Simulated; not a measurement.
In a bare Mo wire along [111], 19 atoms a period, spin-degenerate bands cross the Fermi level 20 times between Γ and the zone edge.

Method: PBE (plane waves to 420 eV, PAW). Mesh 1×1×22. No spin polarisation, so a magnetic state wasn't tested. Periodic along z alone, with about 11 Å of vacuum beside it. An idealised model, cut from the bulk lattice. Symmetry and one short period hold its shape; lower forms weren't sought. Values not marked SOC lack spin–orbit coupling.

**Question.** What are the conductance and the two-terminal resistance of a perfect, endless piece?

**Answer.** Each crossing on the half of the zone with k > 0 has a partner at −k, so it gives one mode in each direction. Counting spin there are 40 modes, each carrying e²/h = 38.74 μS. G = 40 × 38.74 = 1549.6 μS and R = 1/G = 0.65 kΩ, whatever the length. Scattering by phonons, roughness and contacts can only raise R.
